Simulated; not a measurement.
Consider PbS in the rock salt structure (space group Fm-3m, No. 225; a = 5.9030 Å). Axes: x, y, z lie along the cube axes.

All numbers come from PBEsol (plane waves to 420 eV, PAW, no SOC).

Base values:

The band gap is 0.19 eV and the shortest interatomic distance comes out as 2.952 Å.

Perturbation: a pure shear with ε_xy = ε_yx = -0.0029; the atoms relax in the strained cell.

Problem. What happens to the band gap?

Solution. The band gap falls by 0.027 eV (0.19 eV → 0.17 eV).

Problem. How does this affect the hole mass?

Solution. The hole mass hardly changes: 0.076 mₑ → 0.077 mₑ along k, and still 0.11 mₑ across (at L).

Problem. Estimate the effect on the shortest interatomic distance.

Solution. The shortest interatomic distance is still 2.952 Å.

Spin-orbit coupling, missing from the scalar runs, can matter with Pb. Masses are band curvatures over ±0.01 Å⁻¹ around the edge. Along k means along the line from Γ to the band edge. Whether these cells are dynamically stable was not tested. The base started in Pnma and relaxed to Fm-3m at this level. A zero or small gap of PbS can be the functional's error rather than a property of the material.

The program is an electronic-structure code.
